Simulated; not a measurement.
The parent structure is LiF in the rock salt structure (space group Fm-3m, No. 225; a = 4.068 Å). Axes: x, y, z lie along the cube axes.

Method: plane-wave PAW DFT at the PBE level (unnamed code 420 eV), no spin-orbit coupling.

Strains are applied to the cell and any free atomic positions relax.

One change was made to it. Results:

The band gap falls by 0.09 eV (8.83 eV → 8.74 eV); the energy rises by 1.9 meV/atom; the gap character is still direct at Γ.

Problem. What was done to the base?
A) tensor shear ε_xy = +0.29 %
B) tensor shear ε_xy = +0.57 %
C) tensor shear ε_xy = +1.71 %

Solution. C, tensor shear ε_xy = +1.71 %. For comparison, the band gap in the other runs: tensor shear ε_xy = +0.29 % gives 8.81 eV; tensor shear ε_xy = +0.57 % gives 8.80 eV.

No phonon test of stability was made. Labels are those of the standard path for the cell's own space group.
